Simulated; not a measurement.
**A computed series for Ba: alloy series**

Start from Ba in the bcc (W type) structure (space group Im-3m, No. 229).

```
CELL_PARAMETERS angstrom
     -2.44026     2.44026     2.44026
      2.44026    -2.44026     2.44026
      2.44026     2.44026    -2.44026
ATOMIC_POSITIONS crystal
  Ba 0.00000 0.00000 0.00000
```

The other end (x = 1) is Cs in the bcc (W type) structure (space group Im-3m, No. 229): 108.48 Å³/atom, gap zero.

Cs replaces a fraction x of Ba; each row is one arrangement (x, atoms in the cell, starting space group or random), fully relaxed.

Level of theory: PBEsol, PAW, 420 eV (spin-orbit coupling left out).

Notes on the quantities. mixing energy: to 0.01 eV only: unlike meshes or grids.

```
case                           mixing energy  volume per atom
-----------------------------  -------------  ---------------
base                                       –         58.13 Å³
x(Cs) = 0.25, 4 atoms, P4/mmm  +0.14 eV/atom         64.63 Å³
x(Cs) = 0.5, 4 atoms, Cmme     +0.11 eV/atom         75.76 Å³
x(Cs) = 0.5, 2 atoms, Cmmm     +0.16 eV/atom         74.65 Å³
x(Cs) = 0.75, 4 atoms, Cmmm    +0.11 eV/atom         89.43 Å³
x(Cs) = 0.75, 4 atoms, Fm-3m   +0.16 eV/atom         90.68 Å³
```

Each cell is one ordered arrangement of few atoms, which overstates ordering effects compared with a random alloy. Stability against distortions was not tested. The base started in Cmcm and relaxed to Im-3m at this level. All final runs are without spin polarisation. An odd electron count without spin: CsBa3, CsBa and Cs3Ba.
